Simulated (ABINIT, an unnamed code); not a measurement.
An ABINIT input for a self-consistent single point of TaGa₃ (I4/mmm, 4 atoms in the cell) (DFT, LDA (PW92), plane waves, PAW (JTH v2.0 LDA PAW)):

```
# TaGa3, JTH v2.0 LDA PAW
pp_dirpath "./"
pseudos "Ta.LDA_PW-JTH.xml, Ga.LDA_PW-JTH.xml"
acell 9.6262068203 9.6262068203 9.6262068203
rprim
        -0.3720418984    0.3720418984    0.8503938215
         0.3720418984   -0.3720418984    0.8503938215
         0.3720418984    0.3720418984   -0.8503938215
natom 4
ntypat 2
znucl 73 31
typat 1 2 2 2
xcart
         0.0000000000    0.0000000000    0.0000000000
        -0.0000000000    0.0000000000    4.3318800000
         0.0000000000    1.8951700000    2.1659400000
         1.8951700000    0.0000000000    2.1659400000
      Angstrom
ecut 20
pawecutdg 40
occopt 3
tsmear 0.1 eV
nband 34
kptopt 1
ngkpt 9 9 9
nshiftk 1
shiftk 0 0 0
nstep 100
tolvrs 1.0e-11
prtwf 0
prtden 0
prtvol 1
```

### Question
Give the unnamed-code input for the same structure, mesh, smearing and functional.

### Answer
This is the input that was run; spellings and numerical settings could be chosen otherwise.

Unnamed-code input:
```yaml
# TaGa3
crystal:
  lattice:
    - [-1.895170, 1.895170, 4.331880]
    - [1.895170, -1.895170, 4.331880]
    - [1.895170, 1.895170, -4.331880]
  atoms:
    - { symbol: Ta, position: [0.000000, 0.000000, 0.000000] }
    - { symbol: Ga, position: [0.500000, 0.500000, 0.000000] }
    - { symbol: Ga, position: [0.750000, 0.250000, 0.500000] }
    - { symbol: Ga, position: [0.250000, 0.750000, 0.500000] }
kpoints:
  mp_grid: { grid: [9, 9, 9] }
hamiltonian:
  xc: lda
  pseudopotentials: { paw: { folder: ./paw }, kind: paw }
scf:
  occupations: { method: fermi_dirac, width: 0.0073 Ry }
output:
  forces: true
  eigenvalues: true
  stress: true
```

Basis settings and potentials, where a program has them, do not carry over. This input uses DFT, LDA (PW92), plane waves, PAW files made with PBE. LDA parametrisations can differ slightly between programs. The width in Ry is rounded to four decimals.

The starting cell comes from a database of computed structures (which also holds hypothetical and non-ambient phases and stackings), without a prior relaxation at this level.
